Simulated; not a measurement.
The parent structure is AlP in the zinc blende structure (space group F-43m, No. 216; a = 5.508 Å). Axes: x, y, z lie along the cube axes.

Level of theory: PBE (PAW; 420 eV plane waves; spin-orbit coupling left out).

It is then changed as follows: the cell is stretched by 0.81 % along z with no lateral relaxation; the atoms relax in the strained cell.

Q: Predict the stress tensor and what it implies for the stiffness.

A: Stress of the strained cell less that of the base (GPa, compression positive):
```
  -0.48    0.00    0.00
   0.00   -0.48    0.00
   0.00    0.00   -1.01
```

Then −Δσ_ii/ε with ε = 0.0081 gives relaxed-ion elastic constants: C33 ≈ 125 GPa, C13 ≈ 59 GPa and C23 ≈ 59 GPa.

Stability against distortions was not tested.
